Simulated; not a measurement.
**Response to strain in SiS2**

The parent structure is SiS$_{2}$ (space group Ibam, No. 72; a = 6.366 Å, b = 11.127 Å, c = 5.593 Å; made of chains). Axes: x, y, z lie along a, b, c of the conventional cell.

Strains are applied to the cell and any free atomic positions relax; under stress the whole cell relaxes.

Method: PBE/PAW, without spin-orbit coupling.

Candidates:
(a) strain tensor (xx, yy, zz, yz, xz, xy) = (+1.79, −1.05, −0.01, −0.66, −0.24, +1.51) %
(b) uniaxial strain ε_xx = −4.71 %
(c) uniaxial stress, 8 GPa compression along z
(d) uniaxial strain ε_zz = −1.13 %

For the base:

```
Item       Result
--------  -------
Band gap  3.10 eV
```

Task: Order them by band gap, lowest first.

Result: (c) uniaxial stress, 8 GPa compression along z (2.95 eV), (b) uniaxial strain ε_xx = −4.71 % (3.04 eV), (d) uniaxial strain ε_zz = −1.13 % (3.07 eV), (a) strain tensor (xx, yy, zz, yz, xz, xy) = (+1.79, −1.05, −0.01, −0.66, −0.24, +1.51) % (3.13 eV)

Stability under load was not tested beyond the relaxation. No dispersion term is included, though the crystal is made of layers, chains or molecules, so its spacings can come out too wide.
